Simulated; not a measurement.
Al: response to strain

The parent structure is Al in the fcc (Cu type) structure (space group Fm-3m, No. 225; a = 3.994 Å; relaxed with 0.1 eV smearing). Axes: x, y, z lie along the cube axes.

Strains are applied to the cell and any free atomic positions relax; under biaxial strain the out-of-plane vector relaxes too.

Level of theory: r2SCAN, PAW, cutoff 500 eV, no spin-orbit coupling.

Candidates:
(a) biaxial strain +0.42 %, plane normal [111], relaxed out of plane
(b) biaxial strain +1.25 %, plane normal [111], relaxed out of plane
(c) biaxial strain +2.08 %, plane normal [111], relaxed out of plane
(d) biaxial strain +1.67 %, plane normal [111], relaxed out of plane

Problem. Order them by out-of-plane strain, lowest first.

Solution. (c) biaxial strain +2.08 %, plane normal [111], relaxed out of plane (-1.71 %), (d) biaxial strain +1.67 %, plane normal [111], relaxed out of plane (-1.41 %), (b) biaxial strain +1.25 %, plane normal [111], relaxed out of plane (-1.08 %), (a) biaxial strain +0.42 %, plane normal [111], relaxed out of plane (-0.37 %)

Whether these cells are dynamically stable was not tested.
